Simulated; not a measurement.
## A short convergence ladder for MgH₂ (Cmm2, 6 atoms in the cell)

```
CELL_PARAMETERS angstrom
      4.53356     0.00000     0.00000
      0.00000     4.53356     0.00000
      0.00000     0.00000     3.02906
ATOMIC_POSITIONS crystal
  Mg 0.00000 0.00000 0.01651
  Mg 0.50000 0.50000 0.50000
  H  0.30400 0.30400 0.00000
  H  0.80400 0.19600 0.50000
  H  0.19600 0.80400 0.50000
  H  0.69600 0.69600 0.00000
```

Base method: PBE (plane waves, PAW).

Base settings: basis.ecutwfc = 420 eV; kpoints.mp_grid.grid = 6 6 8; hamiltonian.xc = pbe; hamiltonian.pseudopotentials = {kind: paw} (the program's default PAW files); scf.occupations.method = fermi_dirac; scf.occupations.width = 0.01 eV.

**The width of Fermi-Dirac smearing**

The mesh stays at the base's, so the ladder's end is converged at best in this setting alone.

Only quantities that move along the ladder and can be compared are tabulated.

```tsv
scf.occupations.width	free energy less the last step's (meV/atom)	pressure (GPa)
1 eV	-73.07	1.13
0.5 eV	-2.39	-0.52
0.2 eV	0.00	-0.61
0.1 eV	0.00	-0.62
0.02 eV	0.00	-0.62
```

Widest scf.occupations.width that holds the free energy within 0.5 meV/atom of the last step, with all finer ones: 0.2 eV; the step before is off by 2.4 meV/atom.

Widest scf.occupations.width that holds the pressure within 0.05 GPa of the last step, with all finer ones: 0.2 eV; the step before is off by 0.10 GPa.

On the base run: the starting cell has typed, rounded lattice constants, without a prior relaxation at this level. Its lattice was rescaled by up to half a per cent. One atom was moved a little off its site on purpose. The program's pressure includes its estimate of the finite-basis (Pulay) stress.

Keys are those of the program.
